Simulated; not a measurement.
**Response to strain in MoTe2**

Start from MoTe₂ (space group P6_3/mmc, No. 194; a = 3.4340 Å, c = 13.3294 Å; layered, stacked along the Cartesian z axis). Axes: x lies along a and z along c of the hexagonal cell.

Strains are applied to the cell and any free atomic positions relax.

All numbers come from PBEsol-D3(BJ) (PAW; 420 eV plane waves; spin-orbit coupling left out).

Notes on the quantities. pressure: mean of the normal stresses, compression positive.

```tsv
change	band gap	volume per atom	pressure
base	0.33 eV	22.69 Å³	0.0 kbar
uniaxial strain ε_zz = +0.60 %	0.38 eV	22.82 Å³	-3.0 kbar
uniaxial strain ε_zz = +1.20 %	0.44 eV	22.96 Å³	-5.7 kbar
uniaxial strain ε_zz = +1.80 %	(withheld)	23.10 Å³	(withheld)
uniaxial strain ε_zz = +2.40 %	0.55 eV	23.23 Å³	(withheld)
uniaxial strain ε_zz = +3.00 %	0.60 eV	23.37 Å³	-11.9 kbar
```

Q: Fill in the withheld entries from the trend.

A: 
- uniaxial strain ε_zz = +1.80 %, band gap: 0.49 eV
- uniaxial strain ε_zz = +1.80 %, pressure: -8.0 kbar
- uniaxial strain ε_zz = +2.40 %, pressure: -10.1 kbar

Spin-orbit coupling, missing from the scalar runs, can matter with Te. Stability against distortions was not tested.
